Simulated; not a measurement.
Start of a relaxation of (Ce,Sn)O2 alloy cell CeSnO4 (polar orthorhombic (Pca2_1) start), prepared with a machine-learned potential:

```xyz
24
Lattice="5.6584 0.0088 0.0030 0.0147 10.4829 0.0435 0.0032 0.0204 5.4381" Properties=species:S:1:pos:R:3 pbc="T T T"
Sn     3.1838     3.8427     1.4252
Sn     3.1986     9.2784     1.8346
Ce     5.4827     3.9212     4.1869
Ce     5.4926     9.2269     4.5056
Sn     2.4305     1.3338     4.3294
Ce     2.7431     6.5750     4.3449
Sn     0.4783     1.3153     1.6104
Ce     0.1006     6.5513     1.6226
O      4.4442     5.1998     0.2393
O      4.8511    10.3649     0.9529
O      3.9017     5.1583     2.9016
O      3.6698    10.4375     3.5247
O      0.8775     0.3325     3.3642
O      1.0552     5.4868     3.2961
O      1.9823     0.0773     0.6470
O      1.7176     5.0398     0.5451
O      1.9737     2.5711     2.5784
O      1.7277     8.0895     2.7220
O      0.8831     2.3151    -0.1328
O      1.0642     7.6409    -0.0260
O      3.6573     2.6871    -0.2673
O      3.9113     7.9659     0.3552
O      4.8278     2.7546     2.3123
O      4.4518     7.9196     3.0210
```

Calculation: PBE (plane waves to 420 eV, PAW). Spin–orbit coupling is left out; the runs are not spin-polarised; cerium has no Hubbard term. Its k-point mesh 4×2×4, Fermi–Dirac width 0.01 eV.

Held fixed: nothing of the cell; free forces relaxed under 0.03 eV/Å.

**Question.** What does it relax into, and how much energy is released?

**Answer.** The energy falls by 0.039 eV, and the end has space group P2.

```xyz
24
Lattice="5.6603 0.0011 0.0003 0.0004 10.4809 0.0561 0.0006 0.0270 5.4270" Properties=species:S:1:pos:R:3 pbc="T T T"
Sn     3.1710     3.8462     1.4303
Sn     3.1710     9.2717     1.8384
Ce     5.4841     3.9034     4.1856
Ce     5.4842     9.2421     4.5092
Sn     2.4467     1.3324     4.3197
Ce     2.7412     6.5725     4.3478
Sn     0.4514     1.3178     1.6060
Ce     0.0933     6.5584     1.6340
O      4.4659     5.2043     0.2388
O      4.8291    10.3502     0.9706
O      3.8878     5.1561     2.9110
O      3.6462    10.4224     3.5356
O      0.8867     0.3315     3.3406
O      1.0321     5.4739     3.2846
O      1.9571     0.0444     0.6212
O      1.7410     5.0695     0.5494
O      1.9567     2.5933     2.5918
O      1.7403     8.0493     2.7198
O      0.8876     2.3065    -0.1269
O      1.0321     7.6441    -0.0157
O      3.6463     2.6956    -0.2671
O      3.8875     7.9618     0.3578
O      4.8281     2.7676     2.2982
O      4.4656     7.9135     3.0301
```
